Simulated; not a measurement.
Cd on the Si site (Cd_Si) (silicon host)

The numbers are results of PBE, PAW (plane waves to 420 eV), not measurements. Cell: 64 sites, 2×2×2; final energies on a 2×2×2 shifted mesh. Site at the start: the Si site. Finite-size correction: monopole term and site-potential alignment. Dielectric constants: PBE linear response of the host. Host gap at this level: 0.61 eV. These values are not converged in cell size to better than tenths of an eV. The semilocal functional narrows the gap, so deep levels can fall outside it. Spin–orbit coupling is left out. Each state is the lowest found from its start. The neutral defect has two holes and was run only without spin polarisation: a triplet wasn't tried and may lie lower. Its carriers aren't clearly localised either, so its formation energy is only a rough guide.

Formation energies E_f are given with the Fermi level at the valence-band maximum. Chemical conditions: host crystal and elements as references (Δμ(Si) = 0.00 eV, Δμ(Cd) = 0.00 eV; Cd taken from its element, since no compound that bounds it was computed at this level; only phases computed here count, gases as isolated molecules at 0 K). Reference phases: Cd: hcp Cd, Si: silicon.

| charge | moment (μB) | point group | largest move off a lattice site (Å) | image correction with alignment (eV) | E_f, host crystal and elements as references (eV) |
|---|---|---|---|---|---|
| +1* | 1.0 | – | 0.21 | – | – |
| 0† | not spin-polarised | – | 0.17 | 0.00 | 2.39 |
| −1 | 1.0 | near C3v | 0.14 | 0.01 | 2.71 |
| −2† | not spin-polarised | – | 0.11 | 0.24 | – |

* At this level the carrier isn't localised at the defect: at charge +1 holes occupy the valence band. Such a state is shallow or no state of the defect, and this cell gives it no level.

† Not settled in this cell, so no level is given: charge 0: carriers not clearly localised; charge −2: level within 0.1 eV of a band edge or past it.

Point groups are those of the whole cell at tolerances of 0.03 and 0.1 Å ("near" where only the looser one holds); none is given for unsettled states.

All states together cost about 40 core-minutes (a rough figure).
